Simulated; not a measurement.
The parent structure is MoP (space group P-6m2, No. 187; a = 3.242 Å, c = 3.194 Å; relaxed with 0.1 eV smearing). Axes: x lies along a and z along c of the hexagonal cell.

Structures relaxed with PBE, without spin-orbit coupling.

Base:

Simulated powder pattern, Cu Kα1, λ = 1.54056 Å (kinematic, ideal powder, no thermal factors, no anomalous dispersion; the 10 strongest lines at most, above 2 %, up to 2θ = 90°):

| 2θ (°) | I/Imax (%) | hkl |
|---|---|---|
| 27.91 | 18 | (001) |
| 31.84 | 65 | (100) |
| 42.85 | 100 | (101) |
| 56.74 | 26 | (110) |
| 57.67 | 8.2 | (002) |
| 64.40 | 9.9 | (111) |
| 66.55 | 7.3 | (200) |
| 67.40 | 14 | (102) |
| 73.64 | 19 | (201) |
| 85.23 | 16 | (112) |

Perturbation: tensor shear ε_xz = +3.91 % (engineering shear γ = 0.0782), atoms relaxed at fixed cell.

Task: Predict the new powder pattern.

Result: 
Simulated powder pattern, Cu Kα1, λ = 1.54056 Å (kinematic, ideal powder, no thermal factors, no anomalous dispersion; the 10 strongest lines at most, above 2 %, up to 2θ = 90°):

```json
[
 {"2θ (°)": "27.97", "d (Å)": "3.187", "I/Imax (%)": "41", "hkl": "(001)"},
 {"2θ (°)": "31.84", "d (Å)": "2.808", "I/Imax (%)": "49", "hkl": "(010)"},
 {"2θ (°)": "31.90", "d (Å)": "2.803", "I/Imax (%)": "100", "hkl": "(100)"},
 {"2θ (°)": "41.40", "d (Å)": "2.179", "I/Imax (%)": "85", "hkl": "(101)"},
 {"2θ (°)": "42.89", "d (Å)": "2.107", "I/Imax (%)": "77", "hkl": "(011)"},
 {"2θ (°)": "44.43", "d (Å)": "2.037", "I/Imax (%)": "69", "hkl": "(1 0 -1)"},
 {"2θ (°)": "56.77", "d (Å)": "1.620", "I/Imax (%)": "40", "hkl": "(110)"},
 {"2θ (°)": "56.88", "d (Å)": "1.617", "I/Imax (%)": "20", "hkl": "(2 -1 0)"},
 {"2θ (°)": "57.82", "d (Å)": "1.593", "I/Imax (%)": "19", "hkl": "(002)"},
 {"2θ (°)": "71.64", "d (Å)": "1.316", "I/Imax (%)": "16", "hkl": "(201)"}
]
```

The indices refer to the base's conventional cell; one index is shown for lines that coincide. The space group is now C2 (No. 5).

The cells carry an imposed strain or load. No phonon test of stability was made. The final runs are not spin-polarised.
